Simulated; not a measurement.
## Response to strain in WC

Consider WC (space group P-6m2, No. 187; a = 2.899 Å, c = 2.827 Å; relaxed with 0.1 eV smearing). Axes: x lies along a and z along c of the hexagonal cell.

Strains are applied to the cell and any free atomic positions relax.

The values are results of Kohn–Sham DFT with the PBEsol functional, run with PAW and 420 eV plane waves, spin-orbit coupling left out, not measurements.

Candidates:
(a) uniaxial strain ε_xx = −1.00 %
(b) uniaxial strain ε_xx = −2.50 %
(c) uniaxial strain ε_xx = +2.00 %

Notes on the quantities. energy relative to the base: free energy F.

**Question.** Order them by energy relative to the base, highest first.

**Answer.** (b) uniaxial strain ε_xx = −2.50 % (+16 meV/atom), (c) uniaxial strain ε_xx = +2.00 % (+9.0 meV/atom), (a) uniaxial strain ε_xx = −1.00 % (+2.4 meV/atom)

Whether these cells are dynamically stable was not tested. All final runs are without spin polarisation.
